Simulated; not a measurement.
## What uniaxial strain ε_zz = −0.50 % does to Pt

The reference is Pt in the fcc (Cu type) structure (space group Fm-3m, No. 225; a = 3.9721 Å; relaxed with 0.1 eV smearing). Axes: x, y, z lie along the cube axes.

The change: the cell is compressed by 0.50 % along z with no lateral relaxation, atoms relaxed at fixed cell.

The values are results of PBE, no spin-orbit coupling, not measurements. k-mesh 28×28×28 (Γ-centred); smearing 0.1 eV (Fermi–Dirac).

- Volume per atom: 15.59 Å³ (base 15.67 Å³)
- Space group: I4/mmm (No. 139) (base Fm-3m (No. 225))
- Shortest interatomic distance: 280.2 pm (base 280.9 pm)
- Energy relative to the base (free energy F): +0.4 meV/atom
- Pressure (mean of the normal stresses, compression positive): 1.3 GPa (base 0.0 GPa)
- Band gap: zero (base zero)
- Stress (xx, yy, zz, yz, xz, xy; compression positive): (1.1, 1.1, 1.6, 0.0, 0.0, 0.0) GPa

No phonon test of stability was made. All final runs are without spin polarisation.
